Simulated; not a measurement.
## PdCl₂ (Pnnm, No. 58, 6 atoms in the cell; start mp-569008)

Calculation: PBEsol (PAW).

Run with plane-wave cutoff 500 eV, 10×12×4 k mesh (along the axes of the cell as run), gaussian smearing 0.02 eV, scalar-relativistic PAW data made under PBE.

Cell (relaxed at this level):

Space group Pnnm (No. 58); a = 3.812 Å, b = 11.331 Å, c = 3.360 Å, α = 90.00°, β = 90.00°, γ = 90.00°

```csv
atom,site,symmetry,x,y,z
Pd,2b,..2/m,0.0000,0.0000,0.5000
Cl,4g,..m,0.1271,0.1309,0.0000
```

- band gap: 0.70 eV (on the SCF k mesh)

Note: the relaxation could not lower the start's symmetry, so the cell can be a saddle point above a distorted one.

Spin–orbit coupling is not included.

The computed numbers hold no vibrational or temperature effects.

It cost roughly 9 core-minutes of CPU time.

A start named mp-… is a Materials Project structure, which need not be a measured phase.

The program is a first-principles code.
